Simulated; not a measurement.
## PtS under a change: S → Ir

Consider PtS (space group P4_2/mmc, No. 131; a = 3.475 Å, c = 6.067 Å).

Perturbation: every S is replaced by Ir, then cell and atoms are relaxed.

Method: PBEsol, no spin-orbit coupling. Γ-centred 13×13×7 mesh, Fermi–Dirac width 0.05 eV, for the changed cell.

```
quantity                                     base             changed     shift
-----------------------------  ------------------  ------------------  --------
volume per atom                          18.32 Å³            20.84 Å³  +2.52 Å³
lattice parameter a                       3.475 Å             3.498 Å  +0.023 Å
c/a ratio                                   1.746               1.948    +0.202
space group                    P4_2/mmc (No. 131)  P4_2/mmc (No. 131)         –
shortest interatomic distance             2.306 Å             2.441 Å  +0.135 Å
band gap                                  0.52 eV                zero         –
```

With Pt present, leaving out spin-orbit coupling can change the band edges. Whether these cells are dynamically stable was not tested. As relaxed here, IrPt is a hypothetical phase, not in the database extracts checked. All final runs are without spin polarisation. IrPt has a high density of states at the Fermi level and may be magnetic at this level.
